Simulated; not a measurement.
Starting structure for the (111) surface of fluorite-type NiSi2 in its 1x1 cell (cut with top plane Ni, bottom plane Ni), outermost plane spacing 0.79 Å in the ideal cut (one of several cuts of this face), with 1 Ni a cell over the bulk's ratio.

```xyz
13
Lattice="3.8504 0.0000 0.0000 -1.9252 3.3345 0.0000 0.0000 0.0000 29.0000" Properties=species:S:1:pos:R:3 pbc="T T T"
Ni     0.0000     2.2230     8.2123
Si     1.9252     1.1115     8.9983
Si     0.0000     2.2230    10.5702
Ni     1.9252     1.1115    11.3562
Si     0.0000     0.0000    12.1421
Si     1.9252     1.1115    13.7140
Ni     0.0000     0.0000    14.5000
Si     0.0000     2.2230    15.2860
Si     0.0000     0.0000    16.8579
Ni     0.0000     2.2230    17.6438
Si     1.9252     1.1115    18.4298
Si     0.0000     2.2230    20.0017
Ni     1.9252     1.1115    20.7877
```

Level of theory: PBE (plane waves to 420 eV, PAW).

Model: 13-atom slab, Ni5Si8, 12.6 Å thick at the start, 11x11x1 mesh, Fermi-Dirac 0.1 eV, dipole correction, all atoms relaxed; start symmetry kept, larger cells not searched; no spin (magnetic order not tried), no spin-orbit, no U.

Task: Which atoms move most when this structure relaxes, how far, and what energy is gained?

Result: the energy falls by 0.30 eV. Moves over a fifth of the largest (Å, atoms counted from 1):

| atom | Δx | Δy | Δz |
|---|---|---|---|
| Ni1 | 0.00 | 0.00 | 0.17 |
| Ni13 | 0.00 | 0.00 | -0.17 |
| Si2 | 0.00 | 0.00 | -0.05 |
| Si12 | 0.00 | 0.00 | 0.05 |

Path of the relaxation:

```
step  E − E_final (eV)  largest force component (eV/Å)
----  ----------------  ------------------------------
1                0.304                           1.475
2                0.095                           0.852
3                0.004                           0.192
4                0.000                           0.021
5                0.000                           0.008
```
